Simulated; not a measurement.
Related cells compared by their size of the site moment on Co.

Cell A: a slab of Co (hcp, P6₃/mmc) cut along (0001), 33 atoms, hexagonal cell of 4.99 Å (21.5 Å²), symmetry P3m1 within 0.02 Å, 15.0 Å thick under 16 Å of vacuum, in-plane vectors held at the crystal's; planes from bottom to top: Co4 × 8 | C, its two faces unlike (dipole correction applied); added, foreign or displaced atoms, above the top plane: C bound to 3 Co at 1.77 Å; spin state with PBE: parallel moments, net moment 50.2 μB a cell, k-point mesh 8×8×1.
```yaml
crystal:
  lattice:
    - [4.98669, 0.00000, 0.00000]
    - [2.49334, 4.31860, 0.00000]
    - [0.00000, 0.00000, 31.40491]
  atoms:
    - { symbol: Co, position: [0.83334, 0.33332, 0.25584] }
    - { symbol: Co, position: [0.33333, 0.33333, 0.25584] }
    - { symbol: Co, position: [0.83334, 0.83334, 0.25584] }
    - { symbol: Co, position: [0.33332, 0.83334, 0.25584] }
    - { symbol: Co, position: [0.00000, 0.00000, 0.31825] }
    - { symbol: Co, position: [0.50001, 0.99997, 0.31826] }
    - { symbol: Co, position: [0.99997, 0.50001, 0.31826] }
    - { symbol: Co, position: [0.50001, 0.50001, 0.31826] }
    - { symbol: Co, position: [0.83332, 0.33337, 0.38336] }
    - { symbol: Co, position: [0.33333, 0.33333, 0.38334] }
    - { symbol: Co, position: [0.83332, 0.83332, 0.38336] }
    - { symbol: Co, position: [0.33337, 0.83332, 0.38336] }
    - { symbol: Co, position: [0.00000, 0.00000, 0.44725] }
    - { symbol: Co, position: [0.50002, 0.99996, 0.44720] }
    - { symbol: Co, position: [0.99996, 0.50002, 0.44720] }
    - { symbol: Co, position: [0.50002, 0.50002, 0.44720] }
    - { symbol: Co, position: [0.83338, 0.33324, 0.51162] }
    - { symbol: Co, position: [0.33333, 0.33333, 0.51198] }
    - { symbol: Co, position: [0.83338, 0.83338, 0.51162] }
    - { symbol: Co, position: [0.33324, 0.83338, 0.51162] }
    - { symbol: Co, position: [0.00000, 0.00000, 0.57585] }
    - { symbol: Co, position: [0.50016, 0.99968, 0.57576] }
    - { symbol: Co, position: [0.99968, 0.50016, 0.57576] }
    - { symbol: Co, position: [0.50016, 0.50016, 0.57576] }
    - { symbol: Co, position: [0.83427, 0.33147, 0.64043] }
    - { symbol: Co, position: [0.33333, 0.33333, 0.63998] }
    - { symbol: Co, position: [0.83427, 0.83427, 0.64043] }
    - { symbol: Co, position: [0.33147, 0.83427, 0.64043] }
    - { symbol: Co, position: [0.00000, 0.00000, 0.70249] }
    - { symbol: Co, position: [0.50591, 0.98818, 0.70406] }
    - { symbol: Co, position: [0.98818, 0.50591, 0.70406] }
    - { symbol: Co, position: [0.50591, 0.50591, 0.70406] }
    - { symbol: C, position: [0.33333, 0.33333, 0.73463] }
```

Cell B: a slab of Co (hcp, P6₃/mmc) cut along (0001), 9 atoms, hexagonal cell of 2.49 Å (5.4 Å²), symmetry P3m1 within 0.02 Å, 15.2 Å thick under 16 Å of vacuum, in-plane vectors held at the crystal's; planes from bottom to top: Co × 8 | C, its two faces unlike (dipole correction applied); added, foreign or displaced atoms, above the top plane: C bound to 3 Co at 1.77 Å; spin state with PBE: parallel moments, net moment 11.8 μB a cell, k-point mesh 21×21×1.
```yaml
crystal:
  lattice:
    - [2.49334, 0.00000, 0.00000]
    - [1.24667, 2.15930, 0.00000]
    - [0.00000, 0.00000, 31.40491]
  atoms:
    - { symbol: Co, position: [0.66667, 0.66667, 0.25558] }
    - { symbol: Co, position: [0.00000, 0.00000, 0.31796] }
    - { symbol: Co, position: [0.66667, 0.66667, 0.38306] }
    - { symbol: Co, position: [0.00000, 0.00000, 0.44701] }
    - { symbol: Co, position: [0.66667, 0.66667, 0.51133] }
    - { symbol: Co, position: [0.00000, 0.00000, 0.57583] }
    - { symbol: Co, position: [0.66667, 0.66667, 0.63943] }
    - { symbol: Co, position: [0.00000, 0.00000, 0.70796] }
    - { symbol: C, position: [0.66667, 0.66667, 0.74059] }
```

Plane-wave PAW calculations with the program, its PAW set soft_1, cutoff 420 eV, 500 eV for r2SCAN. The structures are at rest with PBE, within the held lattices; other levels are single points on them. Neutral cells; Fermi-Dirac smearing of at most 0.10 eV in the solids, energies taken to zero width. The lattices are those relaxed with PBE, so at other levels the solids can be strained, which adds to the spread. Larger cells are relaxed from a start prepared with the learned potential CHGNet, on a coarser mesh till forces fall under 0.03 eV/Å, which some starts already meet. The structures are the rest points that the relaxations reached, not proven lowest. No search over spin orders was made beyond those shown. No correction for cell size. A dispersion term ran beside these levels; it doesn't touch the electrons. Spin density integrated in a sphere around each atom; mean over the atoms, with the range where they differ.

Values (μB):

```
system                  PBE               r2SCAN
------  -------------------  -------------------
A       1.63 (0.98 to 1.86)  1.87 (1.26 to 2.08)
B       1.53 (0.31 to 1.78)  1.75 (0.50 to 1.98)
```

With PBE the value of A exceeds that of B by 0.1 μB. With r2SCAN the value of A exceeds that of B by 0.12 μB.
